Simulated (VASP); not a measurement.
ZnS: energy against strain

ZnS (zinc blende, F-43m, 19.199 Å³/atom and stress up to 0.22 GPa in the relaxed cell, cube axes along x, y and z) under an equal strain ε along x and y, with z held. PBEsol in VASP (plane waves, PAW), 480 eV, 10×10×10 Γ-centred mesh, Gaussian smearing 0.05 eV; ions are relaxed, or left where forces stay under 0.02 eV/Å, within the symmetry of each cell.

Here s stands for strain and y for E less E0.

| strain (%) | E less E0 (meV/atom) |
|---|---|
| -1.50 | 5.85 |
| -1.00 | 2.80 |
| -0.50 | 0.86 |
| 0.00 | 0.00 |
| 0.50 | 0.18 |
| 1.00 | 1.36 |
| 1.50 | 3.51 |
| 3.00 | ? |

Problem. Using a parabola, estimate the missing y at s = 3.00 from the other rows, showing the fit.

Solution. Least squares gives y = 0.000 - 0.7557·s + 2.0800·s². Residuals (row less fit): 0.036, -0.036, -0.038, 0.000, 0.038, 0.036, -0.036; standard error 0.045 (degrees of freedom: 4). Twice the quadratic coefficient over the volume, 2 × 2.0800 meV × 10⁴ × 0.1602 / 19.199 Å³, is the elastic constants 2(C11 + C12) = 347 ± 3 GPa (± standard error of the fit, which holds the terms cut off). At the withheld row, y = 0.000 - 0.7557 × 3.0 + 2.0800 × 3.0² = 16.453 meV/atom. The calculation gives 15.45 meV/atom, 1.003 meV/atom below the prediction (6.5 % of the range of y in the table). The row lies outside the fitted rows, so this is an extrapolation. From the scatter of the fitted rows alone, a prediction at this place has a standard error of 0.172 meV/atom, so the miss is 5.8 times that.

A polynomial of degree 3 through the 12 other runs of the series gives 15.42 there, so most of the miss is curvature that the fit leaves out. Rows are the converged runs of the series near zero and its far end; series whose fitted rows scatter by over a few per cent of the range, as at a crossing or softening among them, aren't shown in this form, nor equations of state whose B0' disagrees with the runs' pressures. Most that stay on the fit to the last digits aren't either.
